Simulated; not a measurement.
Consider the following.

```yaml
crystal:
  lattice:
    - [3.69108, 0.00000, 0.00000]
    - [0.00000, 3.57698, 0.00000]
    - [0.00000, 0.00000, 5.20360]
  atoms:
    - { symbol: Hf, position: [0.00000, 0.00000, 0.99705] }
    - { symbol: Hf, position: [0.50000, 0.50000, 0.50295] }
    - { symbol: O, position: [0.00000, 0.50000, 0.19280] }
    - { symbol: O, position: [0.00000, 0.50000, 0.69121] }
    - { symbol: O, position: [0.50000, 0.00000, 0.30720] }
    - { symbol: O, position: [0.50000, 0.00000, 0.80879] }
```

No spin polarisation.

Level of theory: plane-wave PAW DFT at the r2SCAN level (unnamed code 500 eV), no SOC, earlier PAW set. k-mesh 9×9×7 (Γ-centred); smearing 0.05 eV (Fermi–Dirac).

Estimate the electron mass.

1.9 mₑ along z, 0.62 mₑ across (at Γ).

What band gap does the calculation give?

5.03 eV.

With Hf present, leaving out spin-orbit coupling can change the band edges. The cells carry an imposed strain or load. Effective masses come from finite differences of ±0.01 Å⁻¹. Whether these cells are dynamically stable was not tested. The cell was made from HfO$_{2}$ (space group P4_2/nmc, No. 137) by this change: uniaxial strain ε_xx = +3.19 %. This is not the structure that HfO2 has at room temperature and ambient pressure.
